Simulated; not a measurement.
S interstitial in zinc-blende ZnS (start: void with 4S nearest; 64-site cell, 2×2×2 shifted sampling). These are PBE, PAW (plane waves to 420 eV) values and carry that method's errors. Total energies of the charge states, counted from that of charge +1, and their image corrections (point charge with alignment); the host's valence-band maximum lies at 5.506 eV on the cells' energy zero and its gap is 2.01 eV.

| charge | moment (μB) | E − E(first) (eV) | correction (eV) |
|---|---|---|---|
| +1 | 1.0 | 0.000 | 0.319 |
| 0 | not spin-polarised | 6.036 | 0.000 |
| −1 | 1.0 | 14.528 | 0.032 |
| −2 | not spin-polarised | 21.432 | 0.482 |

Problem. Derive the transition levels above the valence-band maximum and say which of them are thermodynamic.

Solution. A level is the Fermi energy at which two charges have equal formation energy: ε(q/q′) = [E(q′) + corr(q′) − E(q) − corr(q)] / (q − q′) − E_VBM.
ε(+1/0) = [(6.036 + 0.000) − (0.000 + 0.319)] / 1 − 5.506 = 0.21 eV
ε(0/−1) = [(14.528 + 0.032) − (6.036 + 0.000)] / 1 − 5.506 = 3.02 eV
ε(−1/−2) = [(21.432 + 0.482) − (14.528 + 0.032)] / 1 − 5.506 = 1.85 eV
(0/−1) lies above the conduction-band minimum, so the extra electron of charge −1 may sit in the band and not on the defect, and this value is no defect level in the gap. As (0/−1) also lies above (−1/−2), charge −1 is never the lowest, and (−1/−2) isn't thermodynamic although it falls in the gap.
Thermodynamic levels at least 0.1 eV inside the gap: (+1/0) at 0.21 eV. They hold to tenths of an eV in this cell. Charges with a result: +1, 0, −1, −2. Others weren't obtained, and one of them could lie lower, also by skipping a charge. The geometries come from one start. Flagged in the runs: a strain field that reaches the edge of the cell.
